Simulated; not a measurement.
Consider a 12-atom supercell of Ir in the fcc (Cu type) structure (space group Fm-3m, No. 225; a = 3.8708 Å) at its relaxed geometry.

Level of theory: PBE (PAW; 420 eV plane waves; scalar-relativistic without spin-orbit coupling).

For the base:

| Property | Value |
|---|---|
| Mean distance from the defect site to its nearest host atoms | 2.74 Å |
| Pressure | 0.0 GPa |

One thing is altered: a neutral Te on a Ir site (arrangement A), atoms relaxed at fixed cell, starting from a slightly rattled geometry.

How does this affect the mean distance from the defect site to its nearest host atoms, largest displacement of a host atom from its site in the perfect cell and pressure?

The mean distance from the defect site to its nearest host atoms goes up by 0.037 Å (2.74 Å → 2.77 Å); the largest displacement of a host atom from its site in the perfect cell is 0.08 Å; the pressure goes from zero to 12.4 GPa.

The cell is small, so the values are those of an ordered compound at a high defect concentration; dilute-limit values will differ. All final runs are without spin polarisation. An odd electron count without spin: Ir11Te. The defect cell is not spin-polarised.
